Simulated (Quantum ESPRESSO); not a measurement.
Input and output of a self-consistent single point for La (P-1, 2 atoms in the cell) (Quantum ESPRESSO).

Method of the run: PBE, GBRV 1.5 ultrasoft (PBE) pseudopotentials (plane waves; Quantum ESPRESSO).

```xyz
2
Lattice="3.7610 0.0000 0.0000 -1.8805 3.2571 0.0000 0.0000 0.0000 6.1063" Properties=species:S:1:pos:R:3 pbc="T T T"
La    -0.0231     2.1731     1.5249
La     1.9036     1.0840     4.5814
```

Reference input (self-consistent single point, DFT, PBE, plane waves, GBRV 1.5 ultrasoft (PBE) pseudopotentials): ecutwfc = 40 Ry; ecutrho = 200 Ry; occupations = smearing; smearing = fd; degauss = 0.0099958 Ry; potentials = {La: la_pbe_v1.uspp.F.UPF}; K_POINTS = automatic 7 7 4 0 0 0; conv_thr = 1e-10 Ry; mixing_beta = 0.7. This run's input differs from it in these lines:

```diff
@@ -15,4 +15,4 @@
     occupations = 'smearing'
-    smearing = 'fd'
-    degauss = 0.0099958
+    smearing = 'cold'
+    degauss = 0.0036749
 /
```

Output, abridged:

```
     Self-consistent Calculation

     iteration #  1     ecut=    40.00 Ry     beta= 0.70

     Threshold (ethr) on eigenvalues was too large:
     Diagonalizing with lowered threshold

     negative rho (up, down):  1.155E-01 0.000E+00

     total energy              =    -205.12807077 Ry
     estimated scf accuracy    <       0.01180805 Ry

     iteration #  2     ecut=    40.00 Ry     beta= 0.70

     negative rho (up, down):  1.081E-01 0.000E+00

     total energy              =    -205.12933374 Ry
     estimated scf accuracy    <       0.00158556 Ry

     iteration #  3     ecut=    40.00 Ry     beta= 0.70
     c_bands:  1 eigenvalues not converged

     negative rho (up, down):  1.065E-01 0.000E+00

     total energy              =    -205.12856067 Ry
     estimated scf accuracy    <       0.01802025 Ry

   [... 7 blocks of this kind left out ...]

     iteration # 11     ecut=    40.00 Ry     beta= 0.70

     negative rho (up, down):  1.038E-01 0.000E+00

     total energy              =    -205.13027042 Ry
     estimated scf accuracy    <          1.1E-09 Ry

     iteration # 12     ecut=    40.00 Ry     beta= 0.70

     negative rho (up, down):  1.038E-01 0.000E+00
     End of self-consistent calculation

     the Fermi energy is    11.1306 ev

!    total energy              =    -205.13027042 Ry
     estimated scf accuracy    <          2.8E-12 Ry
     smearing contrib. (-TS)   =      -0.00021158 Ry
     internal energy E=F+TS    =    -205.13005884 Ry

     convergence has been achieved in  12 iterations

     negative rho (up, down):  1.038E-01 0.000E+00

     Forces acting on atoms (cartesian axes, Ry/au):

     atom    1 type  1   force =    -0.00089428    0.00025561    0.00001617
     atom    2 type  1   force =     0.00089428   -0.00025561   -0.00001617

     Total force =     0.001316     Total SCF correction =     0.000001

     negative rho (up, down):  1.038E-01 0.000E+00
          total   stress  (Ry/bohr**3)                   (kbar)     P=        4.81
   0.00000443   0.00000167  -0.00000007            0.65        0.25       -0.01
   0.00000167   0.00000744   0.00000002            0.25        1.09        0.00
  -0.00000007   0.00000002   0.00008631           -0.01        0.00       12.70

   JOB DONE.
```

The run converged in 12 iterations. Against the reference run the free energy rises by 75.0 meV/atom, the pressure goes from 0.60 to 0.48 GPa and the largest force goes from 0.006 to 0.024 eV/Å. The free energy rises because the smearing term −TS is much smaller here; the internal energy falls. Both runs use the same 7 × 7 × 4 k-mesh, whose convergence was not tested, so the changes in pressure and force may come partly from k-point sampling at the narrower smearing.

The starting cell was generated: these elements placed on a structure prototype, without a prior relaxation; it need not be a known phase or ordering of this composition. Its atoms were displaced at random from the sites of space group no. 194.

Cost on one core of a shared machine: roughly 2 min.
